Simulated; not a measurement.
Functionals compared on the (100) surface of silicon, p(2x1) symmetric dimers (bottom of the slab: dihydride, held), in the program (plane waves, PAW). The structure was relaxed with PBE; the other rows are single points on it. Cutoff 420 eV (500 eV for r2SCAN).

Slab: 20 atoms, 10.4 Å thick at the start with caps and adatoms (thin: gaps and levels are the slab's own); k 4x7x1, smearing 0.025 eV, dipole-corrected; 8 atoms held, the rest relaxed; start symmetry kept, larger cells not searched; no spin (in PBE a spin-polarised start ends no clearly lower), no spin-orbit, no U. The slab shows no gap on its mesh. In PBE it lies 0.12 eV a 1x1 cell over the lowest computed structure of the same composition (c(4x2) alternately buckled dimers). These notes are the PBE run's.

| functional | work function of the top face (eV) | rough cost of the single point |
|---|---|---|
| PBE | 4.55 | – |
| r2SCAN | (withheld) | around 2.2 core-minutes (rough) |

Q: What belongs in the gaps?

A: 
- r2SCAN, work function of the top face (eV): 4.65

The program is a first-principles code.
